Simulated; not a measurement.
Starting structure for SiH4 on the (111) surface of germanium (H on every top atom; a constructed slab, bottom: 1 H on 1 bottom sites), one in a cell of 57 Å², started at the site 'hollow H-H-H over Ge at depth 5.6 Å'.

```xyz
45
Lattice="8.1459 0.0000 0.0000 -4.0729 7.0545 0.0000 0.0000 0.0000 33.0000" Properties=species:S:1:pos:R:3 pbc="T T T"
Ge     0.0000     0.0000    11.0960
Ge    -2.0365     3.5273    11.0960
Ge     4.0729     0.0000    11.0960
Ge     2.0365     3.5273    11.0960
Ge     0.0000     2.3515    11.9274
Ge    -2.0365     5.8788    11.9274
Ge     4.0729     2.3515    11.9274
Ge     2.0365     5.8788    11.9274
Ge     0.0000     2.3515    14.4042
Ge    -2.0365     5.8788    14.4042
Ge     4.0729     2.3515    14.4042
Ge     2.0365     5.8788    14.4042
Ge     2.0365     1.1758    15.2290
Ge     0.0000     4.7030    15.2290
Ge     6.1094     1.1758    15.2290
Ge     4.0729     4.7030    15.2290
Ge     2.0365     1.1758    17.7166
Ge     0.0000     4.7030    17.7166
Ge     6.1094     1.1758    17.7166
Ge     4.0729     4.7030    17.7166
Ge     0.0000     0.0000    18.5422
Ge    -2.0365     3.5273    18.5422
Ge     4.0729     0.0000    18.5422
Ge     2.0365     3.5273    18.5422
Ge     0.0000     0.0000    21.0224
Ge    -2.0365     3.5273    21.0224
Ge     4.0729     0.0000    21.0224
Ge     2.0365     3.5273    21.0224
Ge     0.0000     2.3515    21.8059
Ge    -2.0365     5.8788    21.8059
Ge     4.0729     2.3515    21.8059
Ge     2.0365     5.8788    21.8059
H      0.0000     0.0000     9.5387
H     -2.0365     3.5273     9.5387
H      4.0729     0.0000     9.5387
H      2.0365     3.5273     9.5387
H      0.0000     2.3515    23.3645
H     -2.0365     5.8788    23.3645
H      4.0729     2.3515    23.3645
H      2.0365     5.8788    23.3645
Si     2.0365     1.1758    25.2045
H      3.4365     1.1758    24.7045
H      1.3365     2.3882    24.7045
H      1.3365    -0.0367    24.7045
H      2.0365     1.1758    26.6945
```

Level of theory: PBE with D3(BJ) dispersion (plane waves to 420 eV, PAW).

Set-up: 45 atoms, 13.8 Å thick at the start with caps and adatoms under the adsorbate (thin: gaps and levels are the slab's own); mesh 3x3x1; 0.01 eV smearing; dipole correction on; 20 atoms held, the rest relaxed; symmetry of the start imposed; no spin, no spin-orbit, no U. Held atoms (counted from 1): 1, 2, 3, 4, 5, 6, 7, 8, 9, 10, 11, 12, 13, 14, 15, 16, 33, 34, 35, 36.

Which atoms move most when this structure relaxes, how far, and what energy is gained?

the energy falls by 0.25 eV. At the end no host atom lies within bonding distance. In D3-corrected PBE this state lies 0.03 eV over the lowest of the starts that converged ('bridge H-H (span 4.1 Å)'). Moves over a fifth of the largest (Å, atoms counted from 1):

| atom | Δx | Δy | Δz |
|---|---|---|---|
| H42 | -0.18 | -0.70 | 0.44 |
| H43 | 0.70 | 0.19 | 0.44 |
| H44 | -0.52 | 0.51 | 0.44 |
| H45 | 0.00 | 0.00 | 0.45 |
| Si41 | 0.00 | 0.00 | 0.44 |

Path of the relaxation:

| step | E − E_final (eV) | largest force component (eV/Å) |
|---|---|---|
| 1 | 0.248 | 0.365 |
| 3 | 0.047 | 0.151 |
| 5 | 0.011 | 0.024 |
| 7 | 0.007 | 0.124 |
| 8 | 0.005 | 0.083 |
| 10 | 0.002 | 0.007 |
| 12 | 0.000 | 0.036 |
| 14 | 0.000 | 0.007 |
